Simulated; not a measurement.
Pair distribution function (B-N) of BN (wurtzite; a metastable form), cell B64N64, started from the crystal [in the run: it stayed crystalline; mean temperature 293 K (target 300 K); density 3.47 g/cm³; Γ point only, which a denser mesh shifts by -0.2 GPa in pressure and 0.03 eV/Å in forces], from MD at 293 K with classical nuclei (zero-point motion is left out, so the peaks are narrower and higher than in the real crystal). Computed with r2SCAN (plane waves, PAW). Volume per atom 5.93 Å³, mean pressure 0.0 GPa.

(r (Å), g(r)): (0.90, 0.00); (0.94, 0.00); (0.98, 0.00); (1.02, 0.00); (1.06, 0.00); (1.10, 0.00); (1.14, 0.00); (1.18, 0.00); (1.22, 0.00); (1.26, 0.00); (1.30, 0.00); (1.34, 0.00); (1.38, 0.00); (1.42, 0.00); (1.46, 0.21); (1.50, 3.46); (1.54, 13.1); (1.58, 14.7); (1.62, 5.94); (1.66, 0.94); (1.70, 0.07); (1.74, 0.00); (1.78, 0.00); (1.82, 0.00); (1.86, 0.00); (1.90, 0.00); (1.94, 0.00); (1.98, 0.00); (2.02, 0.00); (2.06, 0.00); (2.10, 0.00); (2.14, 0.00); (2.18, 0.00); (2.22, 0.00); (2.26, 0.00); (2.30, 0.00); (2.34, 0.00); (2.38, 0.00); (2.42, 0.00); (2.46, 0.00); (2.50, 0.03); (2.54, 0.18); (2.58, 0.63); (2.62, 1.06); (2.66, 0.94); (2.70, 0.45); (2.74, 0.10); (2.78, 0.01); (2.82, 0.01); (2.86, 0.15); (2.90, 1.04); (2.94, 3.96); (2.98, 7.55); (3.02, 7.00); (3.06, 3.16); (3.10, 0.72); (3.14, 0.08); (3.18, 0.00); (3.22, 0.00); (3.26, 0.00); (3.30, 0.00); (3.34, 0.00); (3.38, 0.00); (3.42, 0.00); (3.46, 0.00); (3.50, 0.01); (3.54, 0.10); (3.58, 0.69); (3.62, 2.28); (3.66, 3.57); (3.70, 2.69); (3.74, 1.01); (3.78, 0.19); (3.82, 0.23); (3.86, 1.15); (3.90, 3.13); (3.94, 4.26); (3.98, 3.18); (4.02, 1.36); (4.06, 0.31); (4.10, 0.04); (4.14, 0.00); (4.18, 0.00)

**Question.** Read off where the first shell ends and the number of neighbours in it.

**Answer.** g is nil from 1.78 to 2.46 Å, so any cut there serves; 4.0 N round each B and 4.0 B round each N in the shell, from n = 4πρ∫r²g(r)dr, with ρ the number density of the neighbouring species alone (half that of all atoms).
